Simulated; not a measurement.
# A computed series for GaSe: thickness series

The reference is GaSe in the beta-GaS type structure (space group P6_3/mmc, No. 194; a = 3.705 Å, c = 15.508 Å; layered, stacked along the Cartesian z axis).

Free-standing slabs (4 atom(s) a layer) normal to the stacking axis with 15 Å of vacuum; in-plane cell relaxed.

Calculations: Kohn–Sham DFT with the PBEsol-D3(BJ) functional, run with PAW and 420 eV plane waves, scalar-relativistic without spin-orbit coupling.

Notes on the quantities. excess energy per area of both faces: slab less bulk energy over the cell's area: twice a surface energy.

| case | shortest interatomic distance | smallest direct gap | excess energy per area of both faces | gap character |
|---|---|---|---|---|
| base | 2.412 Å | 0.93 eV | – | – |
| 1 layer | 2.416 Å | 2.44 eV | 0.48 J/m² | indirect, K–Γ (73 % along) → Γ |
| 2 layers | 2.414 Å | 1.76 eV | 0.49 J/m² | indirect, k = (0, 0.100, 0) in the run's primitive reciprocal basis → M |
| 3 layers | 2.412 Å | 1.46 eV | 0.49 J/m² | indirect, Γ–M (12 % along) → M |

The excess energy carries the mismatch between the slab's and the bulk's meshes. Whether these cells are dynamically stable was not tested. Labels are those of the standard path for the cell's own space group.
